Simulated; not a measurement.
Defect: interstitial H in monoclinic ZrO2 with all lengths changed by -1 %, charge state +1. Level of theory: PBE, PAW (plane waves to 420 eV).

96-site cell at the strained lattice (strain from the relaxed PBE one, atoms relaxed), the Γ point alone, smearing 0.01 eV, spin-restricted, no finite-size correction. Static, classical nuclei. The charge state is imposed; whether it is stable for some Fermi level was not computed. Sites that were not tried may lie lower.

Barriers: single points on a 2×2×2 k-point mesh shifted by half a step at the bands' geometries.

Relaxed starting cell (atoms counted from 1):

```
CELL_PARAMETERS angstrom
     10.27489     0.00000     0.00000
      0.00000    10.37871     0.00000
     -1.78901     0.00000    10.49876
ATOMIC_POSITIONS crystal
  Zr 0.13701 0.22818 0.35617
  Zr 0.13920 0.22779 0.85483
  Zr 0.13912 0.72796 0.35436
  Zr 0.13747 0.72908 0.85426
  Zr 0.63776 0.22963 0.35424
  Zr 0.63817 0.22830 0.85479
  Zr 0.63791 0.72742 0.35481
  Zr 0.63817 0.72857 0.85355
  Zr 0.35590 0.26264 0.14932
  Zr 0.36071 0.26977 0.64648
  Zr 0.36135 0.77245 0.14546
  Zr 0.36141 0.77127 0.64476
  Zr 0.86225 0.26973 0.14570
  Zr 0.86142 0.27004 0.64493
  Zr 0.86373 0.77428 0.14595
  Zr 0.86083 0.77081 0.64471
  Zr 0.36042 0.47727 0.39823
  Zr 0.35938 0.48170 0.89045
  Zr 0.36199 0.97749 0.39643
  Zr 0.36178 0.97755 0.89487
  Zr 0.86178 0.47824 0.39620
  Zr 0.86309 0.47755 0.89302
  Zr 0.86030 0.97826 0.39535
  Zr 0.86048 0.97875 0.89388
  Zr 0.13723 0.01964 0.10378
  Zr 0.13772 0.02043 0.60452
  Zr 0.13748 0.52042 0.10468
  Zr 0.13726 0.52114 0.60406
  Zr 0.63852 0.02133 0.10382
  Zr 0.63855 0.02143 0.60413
  Zr 0.65438 0.52520 0.10431
  Zr 0.63828 0.52045 0.60481
  O  0.03430 0.08136 0.42082
  O  0.03497 0.08148 0.91998
  O  0.03499 0.58150 0.41999
  O  0.03737 0.57953 0.91968
  O  0.53504 0.08163 0.41899
  O  0.53572 0.07987 0.91963
  O  0.53439 0.58064 0.42134
  O  0.53762 0.58015 0.92285
  O  0.46059 0.43299 0.09441
  O  0.46405 0.41764 0.58239
  O  0.46520 0.91822 0.08030
  O  0.46520 0.91763 0.57891
  O  0.96399 0.41792 0.07901
  O  0.96410 0.41778 0.57912
  O  0.96444 0.91913 0.07826
  O  0.96409 0.91754 0.57904
  O  0.46252 0.32971 0.33084
  O  0.46384 0.33076 0.83625
  O  0.46518 0.83106 0.32894
  O  0.46435 0.83040 0.82945
  O  0.96394 0.33058 0.32995
  O  0.96595 0.33122 0.82908
  O  0.96619 0.83291 0.32883
  O  0.96422 0.83113 0.82948
  O  0.03575 0.16775 0.17072
  O  0.03570 0.16794 0.67060
  O  0.03672 0.66862 0.16993
  O  0.03489 0.66799 0.67046
  O  0.53506 0.17459 0.16530
  O  0.53464 0.16813 0.67153
  O  0.53406 0.66216 0.17125
  O  0.53474 0.66727 0.67101
  O  0.22263 0.37005 0.49092
  O  0.22972 0.36941 0.99101
  O  0.22373 0.87053 0.48960
  O  0.22360 0.86991 0.98996
  O  0.72283 0.37054 0.48939
  O  0.72287 0.37251 0.99031
  O  0.72274 0.87051 0.48931
  O  0.72322 0.87164 0.98964
  O  0.27578 0.12590 0.01078
  O  0.27635 0.12813 0.51056
  O  0.27843 0.62731 0.01071
  O  0.27595 0.62823 0.51023
  O  0.77642 0.12942 0.00945
  O  0.77601 0.12842 0.50964
  O  0.78133 0.63088 0.00906
  O  0.77592 0.62818 0.50919
  O  0.27623 0.12064 0.26020
  O  0.27650 0.12063 0.76094
  O  0.27828 0.61893 0.25975
  O  0.27627 0.62113 0.75955
  O  0.77455 0.12124 0.25942
  O  0.77619 0.12083 0.75948
  O  0.77903 0.62281 0.25903
  O  0.77636 0.62025 0.75948
  O  0.22191 0.37776 0.24028
  O  0.22340 0.37920 0.73975
  O  0.22415 0.87836 0.23976
  O  0.22351 0.87811 0.73960
  O  0.72431 0.38065 0.23941
  O  0.72387 0.37758 0.73995
  O  0.72326 0.87836 0.23941
  O  0.72306 0.87840 0.73909
  H  0.43391 0.51014 0.13807
```
Cell charge +1.

End state 1 differs by these moves (Å; atoms that move under 0.08 Å are left out):

```tsv
atom	element	Δx	Δy	Δz
5	Zr	0.12	-0.11	0.02
9	Zr	0.06	0.07	-0.09
17	Zr	-0.11	0.09	0.04
31	Zr	-0.14	-0.04	-0.03
37	O	-0.03	0.07	0.04
41	O	0.09	-0.19	-0.17
49	O	0.18	0.19	-0.06
50	O	0.03	0.03	-0.08
61	O	-0.02	-0.10	0.11
89	O	0.09	0.01	0.03
97	H	0.72	-0.91	1.85
```

**Question.** Estimate the forward and backward barriers to end state 1 that PBE, PAW returns for this input.

**Answer.** forward 0.38 eV, backward 0.30 eV; at the saddle point atom 97 has neighbours O at 1.19, O at 1.26; Zr at 2.13 Å. The saddle point's order was not checked.
